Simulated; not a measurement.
Start from MgI2 in the CdI2 type structure (space group P-3m1, No. 164; layered, stacked along the Cartesian z axis).

```yaml
crystal:
  lattice:
    - [4.05970, 0.00000, 0.00000]
    - [-2.02985, 3.51581, 0.00000]
    - [0.00000, 0.00000, 6.58024]
  atoms:
    - { symbol: Mg, position: [0.00000, 0.00000, 0.00000] }
    - { symbol: I, position: [0.33333, 0.66667, 0.25401] }
    - { symbol: I, position: [0.66667, 0.33333, 0.74599] }
```

Cartesian axes are those of the cell as printed.

Calculations: PBEsol-D3(BJ), spin-orbit coupling left out.

Now apply this change: an isotropic linear strain of −1.00 %, atoms relaxed at fixed cell.

Task: Predict the stress tensor and what it implies for the stiffness.

Result: Stress of the strained cell less that of the base (GPa, compression positive):
```
   0.85    0.00    0.00
   0.00    0.85    0.00
   0.00    0.00    0.61
```

Then B = −ΔP/(ΔV/V₀) with ΔV/V₀ = -0.0297 gives secant stiffness values (nonlinear terms included at this strain): B (at held cell shape, above the free-shape value) ≈ 26 GPa.

Stability against distortions was not tested.
